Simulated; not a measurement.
# Effect of biaxial strain +2.00 %, plane normal [001], relaxed out of plane on Pt

The reference is Pt in the fcc (Cu type) structure (space group Fm-3m, No. 225; a = 3.9721 Å; relaxed with 0.1 eV smearing). Axes: x, y, z lie along the cube axes.

One thing is altered: tensile biaxial strain of 2.00 % in the plane normal to [001], as in epitaxy on a mismatched substrate; the out-of-plane cell vector and the atoms relax.

Level of theory: PBE, PAW, 420 eV (no spin-orbit coupling). k-mesh 28×28×28 (Γ-centred); smearing 0.1 eV (Fermi–Dirac).

| quantity | base | changed | shift |
|---|---|---|---|
| volume per atom | 15.67 Å³ | 15.83 Å³ | +0.16 Å³ |
| space group | Fm-3m (No. 225) | I4/mmm (No. 139) | – |
| shortest interatomic distance | 2.809 Å | 2.797 Å | -0.0115 Å |
| energy relative to the base (free energy F) | 0 meV/atom | +7.3 meV/atom | +7.3 meV/atom |
| pressure (mean of the normal stresses, compression positive) | 0.0 GPa | -2.3 GPa | -2.3 GPa |
| band gap | zero | zero | – |
| out-of-plane strain | – | -2.88 % | – |
| ratio −ε⊥/ε∥ | – | 1.44 | – |
| mean in-plane stress (compression positive) | – | -3.5 GPa | – |

Cost of the whole job for the changed cell (relaxation, final SCF and bands): about 60 core-seconds (a rough figure).

Stability against distortions was not tested. All final runs are without spin polarisation.
